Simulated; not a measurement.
Short convergence ladders for Tc (P-3m1, 2 atoms in the cell)

```
Tc
1.0
    1.36315    -2.36104     0.00000
    1.36315     2.36104     0.00000
    0.00000     0.00000     4.36805
Tc
2
Direct
  0.33333   0.66667   0.26145
  0.66667   0.33333   0.75000
```

Base method: PBEsol, default PAW files made with PBE (plane waves).

Base settings: basis.ecutwfc = 36.7 Ry; kpoints.mp_grid.grid = 14 14 8; hamiltonian.xc = pbesol; hamiltonian.pseudopotentials = {kind: paw} (the program's default PAW files); scf.occupations.method = gaussian; scf.occupations.width = 0.0073 Ry.

The count of work is k-points × plane waves × bands × iterations; it is no time. 

**The width of Fermi-Dirac smearing**

In this ladder: kpoints.mp_grid.grid = 23 23 13; scf.occupations.method = fermi_dirac.

Narrow widths need finer meshes than wide ones, so the last steps can hold mesh noise.

Only quantities that move along the ladder and can be compared are tabulated; pressure and forces are left out, as mesh noise rules them at narrow widths.

```tsv
scf.occupations.width	free energy less the last step's (meV/atom)	energy extrapolated to zero width less the last step's (meV/atom)
0.0735 Ry	-1697.92	-18.30
0.0367 Ry	-416.10	6.61
0.022 Ry	-143.96	4.07
0.0147 Ry	-60.43	2.49
0.0073 Ry	-11.24	0.48
0.0037 Ry	0.00	0.00
```

Widest scf.occupations.width that holds the energy extrapolated to zero width within 2 meV/atom of the last step, with all finer ones: 0.0073 Ry; the step before is off by 2.5 meV/atom.

Widest scf.occupations.width that holds the free energy within 5 meV/atom: not settled: the last two steps still differ by 11 meV/atom, over half the tolerance, so the ladder does not show it.

The extrapolation to zero width removes most of the smearing's effect on the energy.

**The width of Methfessel-Paxton smearing**

In this ladder: kpoints.mp_grid.grid = 23 23 13; scf.occupations.method = methfessel_paxton.

Narrow widths need finer meshes than wide ones, so the last steps can hold mesh noise.

Only quantities that move along the ladder and can be compared are tabulated; pressure and forces are left out, as mesh noise rules them at narrow widths.

| scf.occupations.width | free energy less the last step's (meV/atom) |
|---|---|
| 0.0735 Ry | 9.13 |
| 0.0367 Ry | 3.36 |
| 0.022 Ry | 0.95 |
| 0.0147 Ry | 0.31 |
| 0.0073 Ry | 0.04 |
| 0.0037 Ry | 0.00 |

Widest scf.occupations.width that holds the free energy within 5 meV/atom of the last step, with all finer ones: 0.0367 Ry; the step before is off by 9.1 meV/atom.

**The mesh under tetrahedron occupations**

In this ladder: scf.occupations.method = tetrahedron; scf.occupations.width = default.

Only quantities that move along the ladder and can be compared are tabulated.

```tsv
kpoints.mp_grid.grid	free energy less the last step's (meV/atom)	pressure (GPa)	largest difference of a force vector from the last step's (eV/Å)	count of work / last
6 6 3	-13.79	-0.43	0.077	0.010
7 7 4	-9.64	-0.63	0.201	0.016
9 9 5	7.63	-0.60	0.040	0.029
11 11 6	1.38	-0.76	0.109	0.049
13 13 8	0.80	-0.75	0.057	0.086
17 17 9	0.25	-0.79	0.010	0.15
21 21 11	0.26	-0.83	0.006	0.28
26 26 14	-0.10	-0.88	0.010	0.53
32 32 18	0.00	-0.90	0.000	1.0
```

Coarsest kpoints.mp_grid.grid that holds the free energy within 5 meV/atom of the last step, with all finer ones: 11 11 6, at 0.049 of the last step's count of work; the step before is off by 7.6 meV/atom.

Coarsest kpoints.mp_grid.grid that holds the pressure within 0.1 GPa of the last step, with all finer ones: 21 21 11, at 0.28 of the last step's count of work; the step before is off by 0.11 GPa.

Coarsest kpoints.mp_grid.grid that holds the forces within 0.02 eV/Å: not settled: the last two steps still differ by 0.010 eV/Å, over half the tolerance, so the ladder does not show it.

Two neighbours can agree and both be off: 7 7 4 and 9 9 5 differ by 0.04 GPa in the pressure, yet lie about 0.30 GPa from the last step.

On the base run: the starting cell has typed, rounded lattice constants, without a prior relaxation at this level. Its lattice was rescaled by up to half a per cent. One atom was moved a little off its site on purpose. Spin polarisation is off. The program's pressure includes its estimate of the finite-basis (Pulay) stress. The cutoff lies below the one recommended for these files.

Left out of this page: 4 runs of the series outside the window shown, repeating another row's setting, or not comparable.

Keys are those of the program.
